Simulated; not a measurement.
Start from ZrO$_{2}$ (space group P4_2/nmc, No. 137; a = 3.6210 Å, c = 5.2828 Å). Axes: x, y, z lie along a, b, c of the conventional cell.

All numbers come from PBE, no spin-orbit coupling.

Base values:

```
Property               Value
-------------------  -------
Band gap             4.04 eV
Smallest direct gap  4.13 eV
```

Perturbation: uniaxial stress, 1 GPa tension along x; all other stress components relax to zero.

Problem. Predict the new band gap.

Solution. The band gap drops by 0.02 eV to 4.02 eV.

Problem. How does this affect the smallest direct gap?

Solution. The smallest direct gap falls by 0.02 eV to 4.11 eV.

Problem. Estimate the effect on the strain response.

Solution. The strain response (xx, yy, zz) comes out as (+0.50, −0.30, −0.03) %.

Stability under load was not tested beyond the relaxation. This is not the structure that ZrO2 has at room temperature and ambient pressure.
